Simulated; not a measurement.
Take BPO4 (space group I-4, No. 82; a = 4.3785 Å, c = 6.6667 Å) as the base.

Levels (PAW): PBEsol (420 eV, no spin-orbit coupling); r2SCAN (500 eV, scalar-relativistic without spin-orbit coupling); HSE06 (420 eV, no SOC).

At the geometry relaxed with PBEsol, these levels gave the following band gaps, in shuffled order: (a) 7.33 eV, (b) 9.39 eV, (c) 8.13 eV.

### Question
Match each gap to its level.

### Answer
(a) PBEsol; (b) HSE06; (c) r2SCAN.

Single points use the geometry relaxed with PBEsol. The hybrid gap comes from the SCF mesh plus the semilocal run's edge points and a few special points and is an upper bound. Whether these cells are dynamically stable was not tested.
